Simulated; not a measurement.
## Convergence test for KNbO₃ (P4mm, 5 atoms in the cell)

```
CELL_PARAMETERS angstrom
      3.97966     0.00000     0.00000
      0.00000     3.97966     0.00000
      0.00000     0.00000     4.07618
ATOMIC_POSITIONS crystal
  K  0.50000 0.50000 0.49995
  Nb 0.00000 0.00000 0.01492
  O  0.50000 0.00000 0.97414
  O  0.00000 0.50000 0.97414
  O  0.00000 0.00000 0.47165
```

Method: LDA (PW92), PAW files made with PBE (plane waves).

The starting cell comes from a database of computed structures (which also holds hypothetical and non-ambient phases and stackings), without a prior relaxation at this level. Its lattice was rescaled by a random factor within 2.5 % of one. In the base run, with a pressure of about -6 GPa the cell is away from its equilibrium volume at this level. The program's pressure includes its estimate of the finite-basis (Pulay) stress.

Held fixed: basis.ecutwfc = 420 eV; hamiltonian.xc = lda; hamiltonian.pseudopotentials = {kind: paw} (the program's default PAW files); scf.occupations.method = fixed.

ΔF is the free energy per atom less that of the last row (20 20 20).

The series runs over kpoints.mp_grid.grid = 2 2 2; 3 3 3; 4 4 4; 5 5 5; 6 6 6; 7 7 7; 8 8 8; 9 9 9; 11 11 11; 13 13 13; 16 16 16; 20 20 20.

Task: From which setting on does the energy stay within 5 meV/atom of the last one?

Result: From kpoints.mp_grid.grid = 4 4 4 on; the one before it is off by 14 meV/atom.

Task: From which setting on does the largest force stay within 0.005 eV/Å of the last one?

Result: From kpoints.mp_grid.grid = 4 4 4 on; the one before it still gives 0.602 eV/Å. The value it settles on is 0.160 eV/Å at this level of theory and with the other settings as held.

| kpoints.mp_grid.grid | ΔF (meV/atom) | pressure (GPa) | largest force (eV/Å) | gap on the mesh (eV) | k-points |
|---|---|---|---|---|---|
| 2 2 2 | 130.2 | -5.04 | 3.055 | 1.338 | 6 |
| 3 3 3 | 13.8 | -6.01 | 0.602 | 1.889 | 6 |
| 4 4 4 | 1.61 | -6.08 | 0.164 | 1.524 | 18 |
| 5 5 5 | 0.16 | -6.07 | 0.160 | 1.700 | 18 |
| 6 6 6 | 0.02 | -6.06 | 0.159 | 1.531 | 40 |
| 7 7 7 | -0.01 | -6.06 | 0.159 | 1.623 | 40 |
| 8 8 8 | 0.01 | -6.06 | 0.160 | 1.531 | 75 |
| 9 9 9 | -0.01 | -6.06 | 0.160 | 1.588 | 75 |
| 11 11 11 | 0.00 | -6.06 | 0.160 | 1.570 | 126 |
| 13 13 13 | 0.00 | -6.06 | 0.160 | 1.559 | 196 |
| 16 16 16 | 0.00 | -6.06 | 0.160 | 1.531 | 405 |
| 20 20 20 | 0.00 | -6.06 | 0.160 | 1.531 | 726 |

Gaps are taken between levels on the mesh.

Left out of this page: 1 run of the series unsound by tests on forces, stress, charge or solver warnings.

Keys are those of the program.
